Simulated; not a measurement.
**Unnamed-code run on Bi2TeSe2 (R3m, 5 atoms in the cell): self-consistent single point**

Computed with PBEsol, PAW files made with PBE (plane waves; the unnamed code).

This input was run:

Unnamed-code input:
```yaml
# Bi2TeSe2
crystal:
  lattice:
    - [2.121810, 1.225028, 10.246487]
    - [-2.121810, 1.225028, 10.246487]
    - [0.000000, -2.450055, 10.246487]
  atoms:
    - { symbol: Bi, position: [0.606513, 0.606513, 0.606513] }
    - { symbol: Bi, position: [0.396793, 0.396793, 0.396793] }
    - { symbol: Te, position: [0.214960, 0.214960, 0.214960] }
    - { symbol: Se, position: [0.002430, 0.002430, 0.002430] }
    - { symbol: Se, position: [0.779317, 0.779317, 0.779317] }
kpoints:
  mp_grid:
    grid: [4, 4, 4]
hamiltonian:
  xc: pbesol
  pseudopotentials:
    paw: { folder: ./paw }
    kind: paw
scf:
  occupations:
    method: fermi_dirac
    width: 0.05
output:
  forces: true
  eigenvalues: true
  stress: true
```

Output (repeated stretches shortened):

```
WARN basis.ecutwfc = 420 eV, the default
WARN dft: RAYON_NUM_THREADS=1 ignored (pool sized by the plan → 1); use --threads N
basis.fft_grid_basis auto: the FFT boxes are laid along the combinations [[1, 0, -1], [0, 1, -1], [0, 0, 1]] of the cell's own vectors, 4.244, 4.244 and 10.535 …
Pseudopotentials: kind: paw
Pseudopotential: Bi, paw, valence charge 15
Pseudopotential: Te, paw, valence charge 16
Pseudopotential: Se, paw, valence charge 16
Crystal: 5 atoms, lattice volume = 159.801 Å³
Basis set: ecut = 420 eV, 3125 PW (Γ), FFT grids on a1−a3, a2−a3, a3, exchange–correlation on 60×60×144 points (8 copies of the dense FFT grid, shifted against one another)
Bands: 47, of which v1, the nominal top of the filled ones, is band 39 counted from 1 (38 counted from 0)
Symmetry: 6 space group operations
Space group: R3m (ITA 160), of the structure as read, at distance tolerance 5.4e-5 Å
k-points: 13 of 64 (time reversal used)
PAW frozen core: Bi, regenerated for the run's functional, and the local potential with it
PAW frozen core: Te, regenerated for the run's functional, and the local potential with it
PAW frozen core: Se, regenerated for the run's functional, and the local potential with it
Initial density: superposition of atomic densities (chi_scale 0.1, normalization cell, long waves kept (reshape's long-wave potential 0.67 eV rms))
Initial wavefunctions: pseudopotential atomic-orbital guess
Eigensolver: davidson
Functional: x = pbesol(κ = 0.804, μ = 0.12345679012345678), c = pbesol(β = 0.046)
SCF iter   1: F=—  HF=-42242.348371 eV  |F-HF|=—  |Δ(HF+E_count)|=         —  Δρ=3.31e-2  dr2=1.32e1  ethr=3.10e-3  ⟨swp⟩=10.5  Hψ=2879  notcnv=0  defer=2
all-band conjugate gradients solve this SCF's bands
preconditioner: auto → Resta (q_TF=auto, 2.421 Å⁻¹)
SCF iter   2: F=—  HF=-42240.725827 eV  |F-HF|=—  |Δ(HF+E_count)|=    1.62e0  Δρ=1.56e-2  dr2=5.95e-1  ethr=3.10e-3  ⟨swp⟩=5.2  Hψ=1418  notcnv=0  defer=16
SCF iter   3: F=—  HF=-42240.614622 eV  |F-HF|=—  |Δ(HF+E_count)|=   1.11e-1  Δρ=9.17e-3  dr2=1.17e-1  ethr=7.63e-4  ⟨swp⟩=3.2  Hψ=856  notcnv=0  defer=18
SCF iter   4: F=—  HF=-42240.597699 eV  |F-HF|=—  |Δ(HF+E_count)|=   1.69e-2  Δρ=3.22e-3  dr2=5.29e-2  ethr=1.50e-4  ⟨swp⟩=3.0  Hψ=990  notcnv=0  defer=18
SCF iter   5: F=—  HF=-42240.593369 eV  |F-HF|=—  |Δ(HF+E_count)|=   4.33e-3  Δρ=8.58e-4  dr2=3.23e-3  ethr=6.78e-5  ⟨swp⟩=2.0  Hψ=743  notcnv=0  defer=18
SCF iter   6: F=—  HF=-42240.593232 eV  |F-HF|=—  |Δ(HF+E_count)|=   1.37e-4  Δρ=3.49e-4  dr2=3.16e-4  ethr=4.14e-6  ⟨swp⟩=2.0  Hψ=1029  notcnv=0  defer=18
SCF iter   7: F=—  HF=-42240.593279 eV  |F-HF|=—  |Δ(HF+E_count)|=   4.66e-5  Δρ=1.17e-4  dr2=3.66e-5  ethr=4.05e-7  ⟨swp⟩=2.0  Hψ=1100  notcnv=0  defer=18
SCF iter   8: F=—  HF=-42240.593300 eV  |F-HF|=—  |Δ(HF+E_count)|=   2.18e-5  Δρ=3.92e-5  dr2=4.74e-6  ethr=4.70e-8  ⟨swp⟩=2.0  Hψ=789  notcnv=0  defer=18
SCF iter   9: F=—  HF=-42240.593305 eV  |F-HF|=—  |Δ(HF+E_count)|=   4.46e-6  Δρ=1.16e-5  dr2=5.15e-7  ethr=6.08e-9  ⟨swp⟩=2.0  Hψ=1066  notcnv=0  defer=18
SCF iter  10: F=-42240.593305 eV  HF=-42240.593305 eV  |F-HF|=9.41e-9  |Δ(HF+E_count)|=   2.44e-7  Δρ=4.95e-6  dr2=6.36e-8  ethr=1.28e-10  ⟨swp⟩=14.2  Hψ=3263  notcnv=0
SCF 1 converged in 10 iterations: F = -42240.593305 eV  dr2 = 6.36e-8
SCF converged after 10 iterations
Free energy (F): -42240.593305 eV
Harris-Foulkes:  -42240.593305 eV  (|F-HF|=9.41e-9)
Internal energy: -42240.593138 eV  (E = F + TS)
E sigma→0 (E₀):  -42240.593222 eV
Entropy (-TS):   -0.000167 eV (-0.033 meV/atom)
Fermi energy:    8.009983 eV
--- Per-component energies (eV) ---
  E_band       = -1301.078851
  E_kinetic    = 895.886746
  E_local      = -10352.399753  (includes V_loc(G=0)·N_el)
  E_nonlocal   = 184.831816
  E_hartree    = 4937.731300
  E_xc         = -591.829807
  E_vxc        = -544.368061  (∫ρ·V_xc dr)
  E_paw        = -29781.251034  (= ΣΔE_a)
  E_vpaw       = -1360.486397  (= ΣTr[D̂ρ^β])
  E_aug_tail   = -0.000220  (compensation charges beyond the density's cutoff)
  E_ewald      = -7536.133489
  E_core_change = 2.571303  (= ΣΔE_core)
  E_smearing   = -0.000167  (= −TS)
  E_closure    = -0.000000  (closes the sum)
  Σ components = -42240.593305   (vs F -42240.593305, Δ=0.00e0)
--- Forces (eV/Å), atoms counted from 1 ---
  atom   1  Bi     0.00000000     0.00000000     0.09225775
  atom   2  Bi     0.00000000    -0.00000000    -0.03961762
  atom   3  Te     0.00000000     0.00000000     0.04801155
  atom   4  Se    -0.00000000    -0.00000000    -0.07172283
  atom   5  Se    -0.00000000    -0.00000000    -0.02892600
  max |Σ_I F_I| component: 2.84e-6 eV/Å
--- Stress (GPa, compression-positive) ---
       -1.457258       0.000000       0.000000
        0.000000      -1.457258      -0.000000
        0.000000      -0.000000      -1.710072
  P = ⅓ Tr σ = -1.5415 GPa (-15.415 kbar)
  The stress holds the Pulay correction. Without it, at fixed plane waves, as pw.x and ABINIT print it: P = -1.5561 GPa
--- Band table (eV; the first three rows and the last of 13) ---
  k-point 0: bands = ["-39.3047", "-39.3047", "-39.2849", "-39.2849", "-39.2772", "-39.2613", "-39.2529", "-39.2529", "-39.2231", "-39.2231", "-28.3831", "-28.3831", "-28.3828", "-28.3739", "-28.3739", "-14.9973", "-14.9973", "-14.9922", "-14.9822", [...]
  k-point 1: bands = ["-39.3047", "-39.3047", "-39.2849", "-39.2849", "-39.2771", "-39.2613", "-39.2529", "-39.2529", "-39.2231", "-39.2230", "-28.3834", "-28.3831", "-28.3823", "-28.3738", "-28.3730", "-15.0051", "-14.9906", "-14.9883", "-14.9834", [...]
  k-point 2: bands = ["-39.3047", "-39.3046", "-39.2849", "-39.2849", "-39.2771", "-39.2612", "-39.2530", "-39.2529", "-39.2231", "-39.2230", "-28.3837", "-28.3831", "-28.3819", "-28.3737", "-28.3721", "-15.0140", "-14.9914", "-14.9894", "-14.9766", [...]
  k-point 12: bands = ["-39.3047", "-39.3047", "-39.2849", "-39.2849", "-39.2772", "-39.2613", "-39.2529", "-39.2529", "-39.2231", "-39.2231", "-28.3831", "-28.3831", "-28.3828", "-28.3739", "-28.3739", "-14.9973", "-14.9973", "-14.9922", [...]
```

The run converged in 10 iterations.

The starting cell comes from a database of computed structures (which also holds hypothetical and non-ambient phases and stackings), without a prior relaxation at this level. Spin-orbit coupling is off. The unnamed code's pressure includes its estimate of the finite-basis (Pulay) stress.
